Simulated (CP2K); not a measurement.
Two settings varied on 2H WSe2 (P3m1, 6 atoms in the cell)

```xyz
6
Lattice="3.2964 0.0000 0.0000 -1.6482 2.8548 0.0000 0.0000 0.0000 13.0248" Properties=species:S:1:pos:R:3 pbc="T T T"
W      0.0000     1.9032     3.3062
W      1.6482     0.9516     9.7686
Se     0.0000     1.9032    11.4488
Se     1.6482     0.9516     4.9364
Se     1.6482     0.9516     1.5760
Se     0.0000     1.9032     8.0884
```

Base method: PBEsol, GPW, DZVP-MOLOPT-SR-GTH basis, GTH-PBE potentials (GTH_POTENTIALS) (CP2K 2026.2).

Base settings: CUTOFF = 500 Ry; REL_CUTOFF = 50 Ry; SMEAR/METHOD = FERMI_DIRAC; ELECTRONIC_TEMPERATURE = 580.23 K; KPOINTS/SCHEME = MONKHORST-PACK 3 3 1; XC_FUNCTIONAL = PBE:PBESOL; W/BASIS_SET = DZVP-MOLOPT-SR-GTH-q14; W/POTENTIAL = GTH-PBE-q14; Se/BASIS_SET = DZVP-MOLOPT-SR-GTH-q6; Se/POTENTIAL = GTH-PBE-q6.

Core times come from one kind of shared machine, to one figure; runs under 30 s give none. They scatter so much that a coarser step can seem dearer than a finer one.

**The cutoff of the density grid**

The mesh stays at the base's, so the ladder's end is converged at best in this setting alone.

Only quantities that move along the ladder and can be compared are tabulated; the gap is left out on so coarse a mesh.

| CUTOFF | largest difference of a force vector from the last step's (eV/Å) | core time / last (rough) |
|---|---|---|
| 180 Ry | 0.037 | 0.6 |
| 220 Ry | 0.001 | 0.4 |
| 280 Ry | 0.011 | 0.4 |
| 350 Ry | 0.000 | 0.3 |
| 500 Ry | 0.000 | 0.7 |
| 1200 Ry | 0.000 | 1 |

Coarsest CUTOFF that holds the forces within 0.005 eV/Å of the last step, with all finer ones: 350 Ry, at about 0.3 of the last step's time; the step before is off by 0.011 eV/Å.

**The setting basis**

Level: DFT PBEsol, GPW, GTH-PBE potentials, taken from POTENTIAL_UZH for the MOLOPT-PBE-GTH sets and from GTH_POTENTIALS for the MOLOPT-SR-GTH sets. Differences between the two families can thus also come from the potentials.

Moved along: W/BASIS_SET, Se/BASIS_SET, and the potential file with them.

The second cell is the first with its lattice scaled by 0.98.

The mesh stays at the base's, so the ladder's end is converged at best in this setting alone.

The sets are ordered by size and need not be nested.

Only quantities that move along the ladder and can be compared are tabulated; the gap is left out on so coarse a mesh.

```csv
basis (functions),energy of the compressed cell less the first (meV/atom),pressure (GPa),largest difference of a force vector from the last step's (eV/Å),core time / last (rough)
SZV-MOLOPT-SR-GTH-q14; SZV-MOLOPT-SR-GTH-q6 (36),116.45,10.13,1.278,–
DZVP-MOLOPT-PBE-GTH-q14; DZVP-MOLOPT-PBE-GTH-q6 (104),35.21,0.08,0.077,0.6
DZVP-MOLOPT-SR-GTH-q14; DZVP-MOLOPT-SR-GTH-q6 (104),35.39,0.11,0.077,0.5
TZVP-MOLOPT-PBE-GTH-q14; TZVP-MOLOPT-PBE-GTH-q6 (138),33.20,-0.13,0.059,0.6
TZVP-MOLOPT-SR-GTH-q14; TZVP-MOLOPT-SR-GTH-q6 (138),31.61,-0.32,0.072,0.4
TZV2P-MOLOPT-SR-GTH-q14; TZV2P-MOLOPT-SR-GTH-q6 (172),30.44,-0.47,0.027,0.5
TZV2P-MOLOPT-PBE-GTH-q14; TZV2P-MOLOPT-PBE-GTH-q6 (200),27.15,-0.88,0.000,1
```

Coarsest basis (functions) that holds the forces within 0.02 eV/Å: not settled: the last two steps still differ by 0.027 eV/Å, over half the tolerance, so the ladder does not show it.

Coarsest basis (functions) that holds the pressure within 0.5 GPa: not settled: the last two steps still differ by 0.41 GPa, over half the tolerance, so the ladder does not show it.

Coarsest basis (functions) that holds the energy of the compressed cell less the first within 2 meV/atom: not settled: the last two steps still differ by 3.3 meV/atom, over half the tolerance, so the ladder does not show it.

Two neighbours can agree and both be off: DZVP-MOLOPT-PBE-GTH-q14; DZVP-MOLOPT-PBE-GTH-q6 (104) and DZVP-MOLOPT-SR-GTH-q14; DZVP-MOLOPT-SR-GTH-q6 (104) differ by 0.18 meV/atom in the energy of the compressed cell less the first, yet lie about 8.2 meV/atom from the last step.

On the base run: the starting cell has typed, rounded lattice constants, without a prior relaxation at this level. Its lattice was rescaled by up to half a per cent. One atom was moved a little off its site on purpose. Values carry the incompleteness of an atom-centred basis. The potentials were made for another functional than the one used. In the base run, forces exceed 1 eV/Å.

Left out of this page: 1 run of the series outside the window shown, repeating another row's setting, or not comparable.
